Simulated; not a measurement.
One pseudomorphic plane of X on fcc Ir (111), continuing the host's stacking (six planes of the host, 1x1 cell of 6.49 Å², clean work function 5.49 eV). ΔE counts an X atom from its bulk element. E_seg is the energy of the plane on top less that of the same plane lying second, under one plane of the host, at equal numbers of atoms (made equal with bulk Ir); a negative value keeps X outside. χ is Pauling's electronegativity. These are constructed structures, held to the host's lattice; rows with a moment ran spin-polarised from parallel moments in the plane, the only order that a 1x1 cell holds, and a change of moment is part of their E_seg.

The numbers are results of PBE (plane waves to 420 eV, PAW), not measurements.

```
X      χ  ΔE (eV)  Δφ (eV)  E_seg (eV)  moment of the cell, X on top / second (μB)
--  ----  -------  -------  ----------  ------------------------------------------
Ta  1.50     0.04    -0.19        0.99                                           –
Ti  1.54    -0.44    -0.96        1.12                                           –
In  1.78     0.12    -1.84       -0.81                                           –
Si  1.90    -0.65    -0.46           ?                                           –
Re  1.90     0.12    -0.10        0.66                                           –
Cu  1.90    -0.18    -0.73       -0.32                                           –
Ge  2.01    -0.52    -1.11       -0.58                                           –
```

Q: Fit a straight line of E_seg against χ to the other rows and predict the withheld value for Si.

A: Least squares gives E_seg = 5.31 + (-2.90) × χ, with a root-mean-square miss of 0.54 eV. For Si, χ = 1.90 gives -0.20 eV; the run gave 0.69 eV, 0.89 eV away, 1.6 times that miss. Of the pairs tried (Δφ and E_seg against χ, E_seg against ΔE) this one correlates best on the rows given.

Work function. Over these 7 rows Δφ correlates with χ at r = -0.10. It runs from -1.84 eV (In) to -0.10 eV (Re), that is from 3.65 to 5.39 eV in all.

Place. E_seg is below −0.05 eV, so that the full plane is lower on top, for In, Cu, Ge; above 0.05 eV, so that it is lower under one plane of the host, for Ta, Ti, Si, Re.

ΔE is negative for Ti, Si, Cu, Ge: there the strained plane on this host is lower than the bare face and X's own bulk. Alloying within the plane, relief of strain and larger cells were not tried.

Left out: 14 runs of this family that did not converge or found no flat vacuum level.
